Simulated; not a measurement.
Start from HgTe in the zinc blende structure (space group F-43m, No. 216; a = 6.651 Å).

The other end (x = 1) is AuTe in the zinc blende structure (space group F-43m, No. 216; a hypothetical phase, not in the database extracts checked): 30.89 Å³/atom, gap zero; this end may not be an ambient phase.

Level of theory: PBE, no SOC.

Base values:

The volume per atom is 36.77 Å³.

It is then changed as follows: a fraction x = 0.333 of the Hg sites is given to Au, ordered in a cell of 6 atoms (starting symmetry Imm2) and fully relaxed.

Tabulated Pauling electronegativity and covalent radius: Hg 2.00, 1.32 Å; Au 2.54, 1.36 Å.

Starting cell:

```xyz
6
Lattice="0.0000 -3.2651 -3.2651 -6.5303 0.0000 0.0000 3.2651 6.5303 -3.2651" Properties=species:S:1:pos:R:3 pbc="T T T"
Te     1.6326     4.8977    -4.8977
Te    -1.6326     1.6326    -4.8977
Te    -4.8977     1.6326    -1.6326
Hg     0.0000     0.0000     0.0000
Au     0.0000     3.2651    -3.2651
Hg    -3.2651     0.0000    -3.2651
```

Predict the new mean first-shell distances.

The mean first-shell distances comes out as Hg–Te 2.870 Å (end compound 2.880 Å), Au–Te 2.730 Å (end compound 2.717 Å).

What happens to the volume per atom?

The volume per atom shrinks by 2.20 Å³, from 36.77 Å³ to 34.57 Å³.

What does the calculation give for the mixing energy after the change?

The mixing energy comes out as +0.02 eV/atom (to 0.01 eV only: unlike meshes or grids) (against an end that may be hypothetical).

Each cell is one ordered arrangement of few atoms, which overstates ordering effects compared with a random alloy. With Hg and Te present, leaving out spin-orbit coupling can change the band edges. Whether these cells are dynamically stable was not tested. All final runs are without spin polarisation. An odd electron count without spin: Hg2AuTe3 and AuTe. The zero or small gap of HgTe can change with the level of theory.
